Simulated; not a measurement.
The starting structures come from a database of crystals and need not be the phases stable at ambient conditions.

## Evanescent states of BaWO$_{4}$ (I4_1/a, not sure to be the ambient phase, 12 atoms a cell, 17.0 Å³ an atom, -2 GPa at this level) along the normal of (100)

Method: r2SCAN (plane waves, PAW).

The gap is the functional's own, uncorrected, and κ follows it; spin-orbit coupling is left out.

Energies count from the valence-band top; κ is the least over a 6×4 mesh across the current.

| E (eV) | κ (1/Å) | where |
|---|---|---|
| 0.12 | 0.224 | Γ |
| 0.36 | 0.356 | Γ |
| 0.60 | 0.428 | off Γ |
| 0.84 | 0.472 | off Γ |
| 1.08 | 0.499 | off Γ |
| 1.32 | … | off Γ |
| 1.56 | … | off Γ |
| 1.80 | … | off Γ |
| 2.04 | … | off Γ |
| 2.28 | … | off Γ |
| 2.52 | … | off Γ |
| 2.76 | … | off Γ |
| 3.00 | … | off Γ |
| 3.24 | … | off Γ |
| 3.48 | … | Γ |
| 3.72 | … | Γ |
| 3.96 | 0.440 | Γ |
| 4.20 | 0.409 | Γ |
| 4.44 | 0.371 | Γ |
| 4.68 | 0.319 | Γ |
| 4.92 | 0.240 | Γ |

Problem. Complete the blanks.

Solution. 
- 1.32, κ (1/Å): 0.517
- 1.56, κ (1/Å): 0.529
- 1.80, κ (1/Å): 0.535
- 2.04, κ (1/Å): 0.538
- 2.28, κ (1/Å): 0.536
- 2.52, κ (1/Å): 0.532
- 2.76, κ (1/Å): 0.525
- 3.00, κ (1/Å): 0.514
- 3.24, κ (1/Å): 0.501
- 3.48, κ (1/Å): 0.485
- 3.72, κ (1/Å): 0.464
